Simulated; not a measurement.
Mg₂Si under load (space group I4/mmm), the program with r2SCAN with spin-orbit coupling, rigid bands. Condition of this run: uniaxial stress zz = 1 GPa (compression positive) (the target of the relaxation). Band gap 0.38 eV, N_c = 5.81e18 cm⁻³ and N_v = 2.42e19 cm⁻³ at 300 K, conductivity masses along z (a = (0.00, 3.17, 3.14) Å; b = (3.17, 0.00, 3.14) Å; c = (3.17, 3.17, 0.00) Å) of 0.398 mₑ (electrons) and 0.400 mₑ (holes). Take k_BT = 0.02585 eV.

Task: A film of it is 8 nm thick, with its normal along the direction named. Estimate the confinement energies in an infinite well.

Result: ħ²π²/(2m t²) = 0.376 eV·nm²/(m/mₑ × t²) gives 14.8 meV for electrons and 14.7 meV for holes, so the gap would widen to about 0.41 eV. Finite barriers and nonparabolic bands lower this, and with several valleys or bands the heaviest mass along the normal sets the lowest level, not this average.

Task: What thermal injection velocity √(2k_BT/πm) limits a ballistic channel along the direction named?

Result: 8.53e6 cm/s for electrons and 8.51e6 cm/s for holes, a ratio of √(m_h/m_e) = 1.00, for dilute carriers.

Task: Find the intrinsic carrier density and the intrinsic Fermi level.

Result: n_i = √(N_c N_v) exp(−E_g/2k_BT) = 1.19e19 × exp(−7.35) = 7.6e15 cm⁻³. The level lies (k_BT/2) ln(N_v/N_c) = 18 meV from mid-gap (positive towards the conduction band). Each 0.1 eV added to the gap lowers n_i by a factor of 6.9.

Rigid bands with the computed gap; masses take one relaxation time for all states.
